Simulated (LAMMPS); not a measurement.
MD of Pd (fcc) at zero pressure, 2048 atoms, as a crystal; each row is its own run.

Computed with classical MD, pair style meam, file library.meam (library.meam-Pd) (LAMMPS).

```
T (K)  enthalpy (eV/atom)
-----  ------------------
200               -3.8592
300               -3.8360
1100              -3.6619
1370              -3.5974
1650              -3.5204
1920              -3.4216
```

Question: Fit a straight line, y = a + b x, to these rows (x is the first column, y the second) and predict the run at x = 820.

Answer: Least squares gives a = -3.9156 and b = 0.0002442. At x = 820 the fit predicts -3.7154 eV/atom. The run itself gave -3.7242 ± 0.0002 eV/atom, so the fit is 8.8 meV/atom high.

Caution: the potential MEAM library.meam-Pd is a first-neighbour MEAM set with a 4 Å cutoff, used here without a parameter file and away from the static properties it was fitted to.

Caution (rows 1650 and 1920): the melting point that MEAM library.meam-Pd gives is about 1630 K, so the crystal at 1920 K is superheated, and the one at 1650 K lies at or slightly over melting.
